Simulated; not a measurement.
Phonon-limited electron mobility of C (Fd-3m) in cm²/(V·s), the program with PBE, finite-displacement electron-phonon coupling, linearised Boltzmann equation. Condition of this run: hydrostatic pressure 10 GPa (the target of the relaxation). Geometry: relaxed with this functional, without spin-orbit coupling.

| Condition | μ |
|---|---|
| 200 K | 3400 |
| 250 K | [?] |
| 300 K | 1630 |
| 350 K | [?] |
| 400 K | 864 |
| 500 K | 497 |
| 600 K | 310 |

**Question.** Complete the blanks.

**Answer.** 
- 250 K, μ: 2300
- 350 K, μ: 1170

**Question.** What exponent p of μ ∝ T^−p fits 200 to 400 K (along x)?

**Answer.** p ≈ 2.0; acoustic deformation-potential scattering alone gives 1.5.

Scattering by harmonic phonons alone: no impurities, screening or carrier-carrier scattering, bands fixed at 0 K. From a coarser fine mesh the values given move by up to 5 %. The mesh was bound by memory.
